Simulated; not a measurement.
Subject: the strain energy of TiO2, cell A over cell B. The value is E(A) − E(B), in meV per atom.

A: TiO2 (rutile, P4₂/mnm), 6 atoms in the cell, strained: lattice held at the given values; spin state with PBE: run without spin, k-point mesh 7×7×10 on the run's own vectors.
```xyz
6
Lattice="4.6228 0.0000 0.0000 0.0000 4.6228 0.0000 0.0000 0.0000 2.9740" Properties=species:S:1:pos:R:3 pbc="T T T"
Ti     2.3114     2.3114     0.0000
Ti     0.0000     0.0000     1.4870
O      3.2133     3.2133     1.4870
O      1.4095     1.4095     1.4870
O      3.7210     0.9019     0.0000
O      0.9019     3.7210     0.0000
```

B: TiO2 (rutile, P4₂/mnm), 6 atoms in the cell; spin state with PBE: run without spin, k-point mesh 12×8×8 on the run's own vectors.
```
CELL_PARAMETERS angstrom
      0.00000     0.00000     2.96385
      4.64333     0.00000     0.00000
      0.00000     4.64333     0.00000
ATOMIC_POSITIONS crystal
  Ti 0.00000 0.50000 0.50000
  Ti 0.50000 0.00000 0.00000
  O  0.50000 0.69487 0.69487
  O  0.50000 0.30513 0.30513
  O  0.00000 0.80513 0.19487
  O  0.00000 0.19487 0.80513
```

All numbers come from an electronic-structure code, plane waves with PAW, the program's default PAW set, cutoff 420 eV, 500 eV for r2SCAN. The structures are at rest with PBE, within the held lattices; other levels are single points on them. HSE06 runs on coarser k-point meshes, mended by the PBE difference between the two meshes. Neutral cells; Fermi-Dirac smearing of at most 0.05 eV in the solids, energies taken to zero width. The lattices are those relaxed with PBE or held as stated, so at other levels the solids can be strained, which adds to the spread. A dispersion term (D3(BJ), or D4 for r2SCAN) was computed beside these levels and is taken off wherever the name lacks it. Static lattices, no vibrational contributions. Cells are local rest points, mostly with their start's symmetry.

Problem. Give the value at the level r2SCAN.

Solution. -1 meV/atom for A less B, too close to call.

Problem. What do the other levels give, and how wide is the spread?

Solution. 
| Level | value (meV/atom) | less r2SCAN |
|---|---|---|
| PBE | 0 | 1 |
| HSE06 | -2 | -1 |

The levels span only 2 meV/atom, too little to tell them apart.
